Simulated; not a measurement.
# A computed series for CdO: thickness series

Consider CdO in the rock salt structure (space group Fm-3m, No. 225; a = 4.7060 Å). Axes: x, y, z lie along the cube axes.

Free-standing slabs (2 atom(s) a layer) normal to the z axis with 15 Å of vacuum; in-plane cell held at bulk.

Computed with r2SCAN, no spin-orbit coupling.

Notes on the quantities. band gap: uncertain: the Fermi level lies in a band; the base alone; excess energy per area of both faces: slab less bulk energy over the cell's area: twice a surface energy; uncertain by up to 0.2 J/m²; layer's space group: with vacuum.

```json
[
 {"case": "base", "band gap": "0.10 eV", "excess energy per area of both faces": "–", "shortest interatomic distance": "4.447 bohr", "layer's space group": "–", "thickness between the outermost nuclei": "–"},
 {"case": "1 layer", "band gap": "0.26 eV", "excess energy per area of both faces": "–", "shortest interatomic distance": "4.447 bohr", "layer's space group": "P4/mmm (No. 123)", "thickness between the outermost nuclei": "–"},
 {"case": "2 layers", "band gap": "0.43 eV", "excess energy per area of both faces": "1.53 J/m²", "shortest interatomic distance": "4.417 bohr", "layer's space group": "P4/nmm (No. 129)", "thickness between the outermost nuclei": "2.36 Å"},
 {"case": "3 layers", "band gap": "0.32 eV", "excess energy per area of both faces": "1.5 J/m²", "shortest interatomic distance": "4.415 bohr", "layer's space group": "P4/mmm (No. 123)", "thickness between the outermost nuclei": "4.71 Å"},
 {"case": "4 layers", "band gap": "0.29 eV", "excess energy per area of both faces": "1.5 J/m²", "shortest interatomic distance": "4.419 bohr", "layer's space group": "P4/nmm (No. 129)", "thickness between the outermost nuclei": "7.06 Å"},
 {"case": "5 layers", "band gap": "0.25 eV", "excess energy per area of both faces": "1.5 J/m²", "shortest interatomic distance": "4.418 bohr", "layer's space group": "P4/mmm (No. 123)", "thickness between the outermost nuclei": "9.41 Å"},
 {"case": "6 layers", "band gap": "0.24 eV", "excess energy per area of both faces": "1.5 J/m²", "shortest interatomic distance": "4.419 bohr", "layer's space group": "P4/nmm (No. 129)", "thickness between the outermost nuclei": "11.77 Å"},
 {"case": "7 layers", "band gap": "0.21 eV", "excess energy per area of both faces": "1.5 J/m²", "shortest interatomic distance": "4.419 bohr", "layer's space group": "P4/mmm (No. 123)", "thickness between the outermost nuclei": "14.12 Å"}
]
```

Slab and bulk use different k-meshes, which limits the precision of the excess energy. Whether these cells are dynamically stable was not tested. A zero or small gap of CdO can be the functional's error rather than a property of the material.
